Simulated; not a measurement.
Bader charge (e) of the atoms of the slab's upper half, from the top down, for the (100) surface of rock-salt TiN, Al on all Ti sites of the second plane (bottom of the slab: a bare face, its two planes held).

These are PBE (plane waves to 420 eV, PAW) values and carry that method's errors.

Slab: 12 atoms, 10.1 Å thick at the start with caps and adatoms (thin: gaps and levels are the slab's own); k 12x12x1, smearing 0.1 eV, dipole-corrected; 4 atoms held, the rest relaxed; symmetry of the start imposed; no spin, no spin-orbit, no U. In PBE it lies 0.26 eV a 1x1 cell over the lowest computed structure of the same composition (Al on all Ti sites of the top plane).

```tsv
atom	depth (Å)	Bader charge (e)
N11	0.00	-1.87
Ti12	0.07	1.78
N9	2.05	-2.15
Al10	2.09	2.45
N7	4.08	-1.91
Ti8	4.24	1.75
```
